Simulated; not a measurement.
## 1T (CdI2-type) NiTe₂ (model structure): properties by level of theory

```tsv
level (code)	equilibrium lattice constant a (Å)	lattice parameter c (Å)
PBE-D3(BJ)	3.841	5.117
PBE-D4	3.843	5.125
r²SCAN	3.859	5.435
```

The program's density-functional and Hartree–Fock values are scalar-relativistic unless marked +SOC, with PAW data made under PBE.

The crystal itself was run without spin with PBE-D3(BJ), PBE-D4.

Static lattice: no zero-point or thermal effects.

A model structure was made by putting elements into a prototype or built by hand; it is no filed structure, need not be a known phase, and can be a saddle point held by its symmetry.

The program is a first-principles code.
